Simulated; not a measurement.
# What Ru on a B site, symmetric start does to BAs

Start from a 24-atom supercell of BAs in the zinc blende structure (space group F-43m, No. 216; a = 4.768 Å) at its relaxed geometry.

One thing is altered: a neutral Ru on a B site, symmetric start, atoms relaxed at fixed cell.

Level of theory: PBEsol (PAW; 420 eV plane waves; no SOC). k-mesh 4×3×4 (Γ-centred); smearing 0.01 eV (Fermi–Dirac).

| quantity | base | changed | shift |
|---|---|---|---|
| pressure | 0.0 GPa | 6.1 GPa | +6.1 GPa |
| gap of the supercell | 1.17 eV | zero | – |
| energy gained by relaxation | – | 2.34 eV | – |
| mean distance from the defect site to its nearest host atoms | 2.06 Å | 2.25 Å | +0.19 Å |

Final structure:

```
CELL_PARAMETERS angstrom
      0.00000     4.76787     4.76787
      4.76787    -4.76787     4.76787
      4.76787     4.76787     0.00000
ATOMIC_POSITIONS crystal
  As 0.49964 0.24994 0.49964
  As 0.49964 0.24994 0.00072
  As 0.66667 0.57129 0.66667
  As 0.66329 0.58745 0.16836
  As 0.81799 0.90895 0.81799
  As 0.81799 0.90895 0.36402
  As 0.00072 0.24994 0.49964
  As 0.00000 0.27268 0.00000
  As 0.16836 0.58745 0.66329
  As 0.16836 0.58745 0.16836
  As 0.36402 0.90895 0.81799
  As 0.33333 0.91848 0.33333
  Ru 0.00000 0.99481 0.00000
  B  0.00311 0.00205 0.49844
  B  0.16887 0.33871 0.16887
  B  0.16887 0.33871 0.66227
  B  0.33333 0.67238 0.33333
  B  0.33874 0.66110 0.83063
  B  0.49844 0.00205 0.00311
  B  0.49844 0.00205 0.49844
  B  0.66227 0.33871 0.16887
  B  0.66667 0.32577 0.66667
  B  0.83063 0.66110 0.33874
  B  0.83063 0.66110 0.83063
```

Cost of the whole job for the changed cell (relaxation, final SCF and bands): around 8 core-minutes (rough).

Other magnetic orders, which the real material may have, were not ruled out. The cell is small, so the values are those of an ordered compound at a high defect concentration; dilute-limit values will differ. The mesh was chosen for an insulator and is coarse for the gapless case. The defect started on the symmetric site and kept its symmetry, so it may sit on a saddle. Seeded moments were not kept for Ru on a B site. The defect cell is spin-polarised and ends with 0.2 μB, a fractional moment that hangs on the mesh and smearing.
